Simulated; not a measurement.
## Pb on the Ga site + N vacancy (Pb_Ga+V_N) in wurtzite GaN

These are PBE, PAW (plane waves to 420 eV) values and carry that method's errors. Cell: 96 sites, 3×2×2 repeats of a cell of 8 atoms; final energies on a 2×2×2 shifted mesh. Sites at the start: the Ga site; N 1.98 Å away, along c. Energies of charged states are corrected for periodic images (point charge plus alignment at distant sites). Dielectric constants: PBE linear response of the host. Host gap at this level: 1.71 eV. These values are not converged in cell size to better than tenths of an eV. The semilocal functional narrows the gap, so deep levels can fall outside it. Spin–orbit coupling is left out, which matters for these heavy elements. Each state is the lowest found from its start.

The name describes the start; the neighbours show where the atoms ended.

Charges with a result: +1, 0, −1. Others weren't obtained, and one of them could lie lower, also by skipping a charge.

```csv
charge,moment (μB),largest move off a lattice site (Å),neighbours of the last Pb atom of the defect at the end (Å),image correction with alignment (eV)
+1†,1.0,0.29,"N 2.25, N 2.25, N 2.26, Ga 3.12, Ga 3.12, Ga 3.12",0.25
0†,not spin-polarised,0.27,"N 2.29, N 2.29, N 2.30",–
−1*,1.0,0.30,"N 2.30, N 2.32, N 2.33, Ga 3.01, Ga 3.01, Ga 3.03",–
```

* At this level the carrier isn't localised at the defect: at charge −1 electrons occupy the conduction band. Such a state is shallow or no state of the defect, and this cell gives it no level.

† Not settled in this cell, so no level is given: charge +1: carriers not clearly localised; charge 0: carriers not clearly localised.

No usable result was obtained for charge +2.

Flagged in the runs: a host whose relaxation on this sampling wasn't shown to rest.

All states together cost about 9 core-hours (a rough figure).
